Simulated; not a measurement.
Unnamed-code run on BaLi2Mg2Si2 (R3m, 7 atoms in the cell): self-consistent single point.

Method of the run: LDA (PW92), default PAW files made with PBE (plane waves; the unnamed code).

The change in words: lattice scaled by 0.98; basis.ecutwfc: 420 eV → 295 eV. Reference geometry:
```
CELL_PARAMETERS angstrom
      2.28348     1.31837     8.69511
     -2.28348     1.31837     8.69511
      0.00000    -2.63673     8.69511
ATOMIC_POSITIONS crystal
  Ba 0.00192 0.00192 0.00192
  Li 0.57044 0.57044 0.57044
  Li 0.42956 0.42956 0.42956
  Mg 0.86433 0.86433 0.86433
  Mg 0.13567 0.13567 0.13567
  Si 0.75790 0.75790 0.75790
  Si 0.24210 0.24210 0.24210
```

Reference input (self-consistent single point, DFT, LDA (PW92), plane waves, default PAW files made with PBE): basis.ecutwfc = 420 eV; kpoints.mp_grid.grid = 5 5 5; hamiltonian.xc = lda; hamiltonian.pseudopotentials = {kind: paw} (the program's default PAW files); scf.occupations.method = fermi_dirac; scf.occupations.width = 0.1 eV. This run's input differs from it in these lines:

Unnamed-code input:
```diff
@@ -3,5 +3,5 @@
   lattice:
-    - [2.283479, 1.318367, 8.695106]
-    - [-2.283479, 1.318367, 8.695106]
-    - [0.000000, -2.636734, 8.695106]
+    - [2.237809, 1.292000, 8.521204]
+    - [-2.237809, 1.292000, 8.521204]
+    - [0.000000, -2.583999, 8.521204]
   atoms:
@@ -15,3 +15,3 @@
 basis:
-  ecutwfc: 420.0 eV
+  ecutwfc: 295.0 eV
 kpoints:
```

Log, with long lists cut:

```
SCF iter   1: F=—  HF=-11205.716758 eV  |F-HF|=—  |Δ(HF+E_count)|=         —  Δρ=5.82e-3  dr2=3.43e-2  ethr=1.77e-3  ⟨swp⟩=8.2  Hψ=2791  notcnv=0
all-band conjugate gradients solve this SCF's bands
preconditioner: auto → Kerker (q_TF=auto, 2.229 Å⁻¹)
SCF iter   2: F=—  HF=-11205.695562 eV  |F-HF|=—  |Δ(HF+E_count)|=   2.12e-2  Δρ=2.92e-3  dr2=1.71e-2  ethr=7.80e-5  ⟨swp⟩=2.0  Hψ=894  notcnv=0
   [... lines left out ...]
SCF iter   5: F=—  HF=-11205.689873 eV  |F-HF|=—  |Δ(HF+E_count)|=   1.52e-5  Δρ=4.91e-5  dr2=1.30e-5  ethr=3.96e-7  ⟨swp⟩=2.0  Hψ=629  notcnv=0
SCF iter   6: F=—  HF=-11205.689873 eV  |F-HF|=—  |Δ(HF+E_count)|=   6.23e-7  Δρ=1.36e-5  dr2=2.00e-6  ethr=2.97e-8  ⟨swp⟩=1.6  Hψ=618  notcnv=0
SCF iter   7: F=—  HF=-11205.689873 eV  |F-HF|=—  |Δ(HF+E_count)|=   2.18e-7  Δρ=5.27e-6  dr2=1.77e-7  ethr=4.54e-9  ⟨swp⟩=1.8  Hψ=577  notcnv=0
SCF iter   8: F=-11205.689872 eV  HF=-11205.689872 eV  |F-HF|=1.95e-8  |Δ(HF+E_count)|=   3.11e-8  Δρ=1.29e-6  dr2=2.30e-8  ethr=2.27e-10  ⟨swp⟩=5.0  Hψ=2044  notcnv=0
SCF 1 converged in 8 iterations: F = -11205.689872 eV  dr2 = 2.30e-8
Free energy (F): -11205.689872 eV
Internal energy: -11205.644850 eV  (E = F + TS)
E sigma→0 (E₀):  -11205.667361 eV
Entropy (-TS):   -0.045022 eV (-6.432 meV/atom)
Fermi energy:    6.240146 eV
--- Forces (eV/Å), atoms counted from 1 ---
  atom   1  Ba     0.00000000    -0.00000000    -0.23561022
  atom   2  Li     0.00000000     0.00000000     0.01829102
  atom   3  Li     0.00000000     0.00000000     0.05102656
  atom   4  Mg     0.00000000     0.00000000     0.08561469
  atom   5  Mg     0.00000000     0.00000000     0.07041562
  atom   6  Si     0.00000000    -0.00000000    -0.12836577
  atom   7  Si     0.00000000     0.00000000     0.13861594
--- Stress (GPa, compression-positive) ---
       -0.019389       0.000000       0.000000
        0.000000      -0.019389       0.000000
        0.000000       0.000000       0.682066
  P = ⅓ Tr σ = 0.2144 GPa (2.144 kbar)
  The stress holds the Pulay correction. Without it, at fixed plane waves, as pw.x and ABINIT print it: P = -0.8128 GPa
```

The run converged in 8 iterations. Against the reference run the free energy rises by 8.5 meV/atom, the pressure goes from -2.35 to 0.21 GPa and the largest force goes from 0.197 to 0.236 eV/Å. The rise in energy comes from the lower cutoff, not from the compression: the reference cell is under negative pressure, so shrinking it this little at a fixed, converged cutoff would lower the energy.

The starting cell comes from a database of computed structures (which also holds hypothetical and non-ambient phases and stackings), without a prior relaxation at this level. Its lattice was rescaled by up to half a per cent. One atom (Ba) was moved a little off its site on purpose, which lowers the symmetry from R-3m to R3m. For this run, on top of that: lattice scaled by 0.98. The unnamed code's pressure includes its estimate of the finite-basis (Pulay) stress. Without the estimate this run gives -0.81 GPa. The cutoff lies below the one recommended for these files.
